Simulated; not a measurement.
Ga_C in diamond: one set of geometries, relaxed with PBE, evaluated (PAW, plane waves to 420 eV, 500 eV under r2SCAN) with PBE, r2SCAN.

Cell and caveats: 64-site cell; 2×2×2 shifted k-points; start: the C site; charged states image-corrected; finite-size errors of tenths of an eV; flagged in the runs: a doubtful potential alignment.

```json
[
 {"quantity": "host gap (eV)", "PBE": "4.13", "r2SCAN": "?"},
 {"quantity": "ε(0/−1) above the VBM (eV)", "PBE": "0.78", "r2SCAN": "?"},
 {"quantity": "neutral formation energy against graphite, alpha gallium (eV)", "PBE": "8.68", "r2SCAN": "?"},
 {"quantity": "largest moment on one atom at charge 0 (μB)", "PBE": "0.11", "r2SCAN": "?"}
]
```

Task: Given the lower rungs, what does r2SCAN give?

Result: 
- host gap (eV), r2SCAN: 4.34
- ε(0/−1) above the VBM (eV), r2SCAN: 0.75
- neutral formation energy against graphite, alpha gallium (eV), r2SCAN: 8.48
- largest moment on one atom at charge 0 (μB), r2SCAN: 0.12

The program is a quantum-chemistry and plane-wave code.
